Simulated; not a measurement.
Checking a run of the program on a (110) slab of NiAl (cut from a parent of space group no. 221; 6 atoms in the cell). The aim is a self-consistent single point with DFT, PBE, plane waves, default PAW files.

Cell that was meant: a = 2.9386 Å, b = 4.1557 Å, c = 18.0871 Å, α = 90.00°, β = 90.00°, γ = 90.00°.

Part of the input:

Input:
```yaml
    - { symbol: Ni, position: [0.00000000, 0.43181800, 0.50000300] }
    - { symbol: Ni, position: [0.00000000, 0.93181800, 0.61298400] }
kpoints:
  mp_grid: { grid: [3, 2, 1] }
hamiltonian:
  xc: pbe
  pseudopotentials: { kind: paw }
[...]
  axis: 3
  dipole_correction: true
scf:
  occupations: { method: fermi_dirac, width: 0.001 eV }
output:
  forces: true
  eigenvalues: true
```

Output, abridged:

```
WARN basis.ecutwfc = 420 eV, the default
WARN dft: RAYON_NUM_THREADS=1 ignored (pool sized by the plan → 1); use --threads N
   [... lines left out ...]
Bands: 38, of which v1, the nominal top of the filled ones, is band 32 counted from 1 (31 counted from 0)
Symmetry: 4 space group operations
Space group: Pmm2 (ITA 25), of the structure as read, at distance tolerance 6.0e-5 Å
k-points: 4 of 6
Initial density: superposition of atomic densities (neutral atoms: chi_scale 0, normalization atom), corrected by the library's trained network
Initial wavefunctions: pseudopotential atomic-orbital guess
Eigensolver: davidson
Functional: x = pbe(κ = 0.804, μ = 0.2195149727645171), c = pbe(β = 0.06672455060314922)
SCF iter   1: F=—  HF=-19133.176921 eV  |F-HF|=—  |Δ(HF+E_count)|=         —  Δρ=1.07e-2  dr2=1.82e-1  ethr=1.77e-3  p=0.000 e·Å  D=2.74e-6 V/Å  ΔV_dip=-0.00 eV  dr2_dipole=1.35e-6  V_vac-E_F(+/−)=4.48/4.48 eV  ⟨swp⟩=10.2  Hψ=751  notcnv=0
all-band conjugate gradients solve this SCF's bands
efield: sawtooth ramp at fractional position 0.9500 (placed from the atoms, in the widest stretch of the axis that holds none …
   [... lines left out ...]
SCF iter  34: F=-19133.139723 eV  HF=-19133.139723 eV  |F-HF|=3.30e-8  |Δ(HF+E_count)|=   4.69e-8  Δρ=4.90e-6  dr2=3.27e-8  ethr=1.59e-10  p=-0.000 e·Å  D=-1.07e-6 V/Å  ΔV_dip=0.00 eV  dr2_dipole=1.62e-9  V_vac-E_F(+/−)=4.69/4.69 eV  ⟨swp⟩=4.8  [...]
SCF iter  35: F=-19133.139723 eV  HF=-19133.139723 eV  |F-HF|=3.30e-8  |Δ(HF+E_count)|=  7.28e-12  Δρ=4.90e-6  dr2=3.27e-8  ethr=5.19e-11  p=-0.000 e·Å  D=-1.07e-6 V/Å  ΔV_dip=0.00 eV  dr2_dipole=1.62e-9  V_vac-E_F(+/−)=4.69/4.69 eV  ⟨swp⟩=2.8  [...]
SCF 1 converged in 35 iterations: F = -19133.139723 eV  dr2 = 3.27e-8
Free energy (F): -19133.139723 eV
Internal energy: -19133.138835 eV  (E = F + TS)
E sigma→0 (E₀):  -19133.139279 eV
Entropy (-TS):   -0.000888 eV (-0.148 meV/atom)
Fermi energy:    1.540378 eV
Dipole field:    D = 0.000050 V/Å  (p = 0.000062 e·Å, saw-weighted, corrected)
Work function:   Φ+ = 4.6876 eV   Φ− = 4.6885 eV
Levels:          The Fermi level and band energies are counted from a zero that moves with the ramp; work functions are not
--- Forces (eV/Å), atoms counted from 1 ---
  atom   1  Al     0.00000000     0.00000000    -0.40448153
  atom   2  Al     0.00000000     0.00000000    -0.00042178
  atom   3  Al     0.00000000     0.00000000     0.40487224
  atom   4  Ni     0.00000000     0.00000000     0.40210649
  atom   5  Ni     0.00000000     0.00000000    -0.00034493
  atom   6  Ni     0.00000000     0.00000000    -0.40176600
```

Problem. Can these results be used? Check the input.

Solution. The run is not sound. The fault is a very narrow smearing on a coarse mesh in a metal. With few k-points and almost sharp occupations, levels near the Fermi level switch between full and empty, and the Fermi surface is badly sampled. To fix it, use a denser mesh with a moderate width. The run converged in 35 iterations without an error; against the sound input the free energy falls by 16.5 meV/atom and the largest force goes from 0.701 to 0.405 eV/Å.

The sound input it was made from differs as follows (other fixes are possible):
```diff
-  mp_grid: { grid: [3, 2, 1] }
+  mp_grid: { grid: [9, 7, 1] }
-  occupations: { method: fermi_dirac, width: 0.001 eV }
+  occupations: { method: fermi_dirac, width: 0.1 eV }
```

With that input, the run converged in 8 iterations: free energy E − TS (on the zero of these files) -19133.0408 eV; Fermi level (on the code's own zero) 1.35 eV; largest force (vector length) 0.701 eV/Å (DFT, PBE, plane waves, default PAW files).

On the sound input: the starting cell has typed, rounded lattice constants, without a prior relaxation at this level. The slab is cut from that crystal, and its faces are unrelaxed. Its lattice was rescaled in the plane by a random factor within 2.5 % of one. Spin polarisation is off.
